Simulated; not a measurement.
**Thickness series in BeO**

Base system: BeO in the wurtzite structure (space group P6_3mc, No. 186; a = 2.712 Å, c = 4.405 Å). Axes: x lies along a and z along c of the hexagonal cell.

Free-standing slabs (4 atom(s) a layer) normal to the y axis with 15 Å of vacuum; in-plane cell held at bulk, atoms relaxed. The single layer flattens into a nearly planar sheet, and the two-layer slab comes apart into two such sheets, no longer bonded as in wurtzite.

Level of theory: PBE, spin-orbit coupling left out.

Notes on the quantities. excess energy per area of both faces: slab less bulk energy over the cell's area: twice a surface energy for the thicker slabs, but for two layers the cost of turning bulk into separate flat sheets.

| change | smallest direct gap | excess energy per area of both faces | gap character | thickness between the outermost nuclei | band gap |
|---|---|---|---|---|---|
| base | 7.45 eV | – | – | – | 7.45 eV |
| 1 layer | 5.43 eV | – | indirect, Γ–X (60 % along) → Γ | 0.20 Å | 5.40 eV |
| 2 layers | – | 1.53 J/m² | direct at Γ | 3.91 Å | 5.26 eV |
| 3 layers | (withheld) | (withheld) | (withheld) | 5.40 Å | (withheld) |
| 4 layers | 5.72 eV | 2.59 J/m² | indirect, Γ–X (30 % along) → Γ | 7.75 Å | 5.66 eV |

Q: Some entries are withheld; estimate them.

A: 
- 3 layers, smallest direct gap: 5.61 eV
- 3 layers, excess energy per area of both faces: 2.53 J/m²
- 3 layers, gap character: indirect, Γ–X (20 % along) → Γ
- 3 layers, band gap: 5.59 eV

Slab and bulk use different k-meshes, which limits the precision of the excess energy. Stability against distortions was not tested. k-point labels follow each cell's own Brillouin zone.
